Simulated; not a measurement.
**Hypothetical P6_3/mmc PbI2, response to strain**

The reference is PbI2 in the 2H-MoS2 type structure (space group P6_3/mmc, No. 194; a = 4.3966 Å, c = 14.8467 Å; a hypothetical phase, not in the database extracts checked). Axes: x lies along a and z along c of the hexagonal cell.

Strains are applied to the cell and any free atomic positions relax; under biaxial strain the out-of-plane vector relaxes too.

The values are results of PBE-D3(BJ), PAW, 420 eV (scalar-relativistic without spin-orbit coupling), not measurements.

```csv
case,electron mass,smallest direct gap,band gap,volume per atom,gap character
base,"0.48 mₑ along c, 0.58 mₑ across (at K)",2.33 eV,1.98 eV,41.42 Å³,"indirect, near Γ (on the line to K) → K"
"biaxial strain +1.44 %, plane normal [001], relaxed out of plane","0.48 mₑ out of plane, 0.61 mₑ in plane (at K)",2.38 eV,2.16 eV,42.22 Å³,"indirect, Γ → K"
isotropic strain −0.67 %,"0.45 mₑ along c, 0.56 mₑ across (at K)",2.26 eV,1.84 eV,40.60 Å³,"indirect, Γ → K"
uniaxial strain ε_xx = +5.57 %,"0.70 mₑ along x, 0.63 mₑ along y, 0.53 mₑ along z (off the base's special points)",2.48 eV,2.24 eV,43.73 Å³,"indirect, Σ₀–Γ (50 % along) → C₀"
```

Spin-orbit coupling, missing from the scalar runs, can matter with I and Pb. Effective masses come from finite differences of ±0.01 Å⁻¹. Stability against distortions was not tested. Labels are those of the standard path for the cell's own space group. In the base, the valence band is almost level between its maximum and Γ; in the strained cells, Γ as the place of the maximum means at or close to Γ.
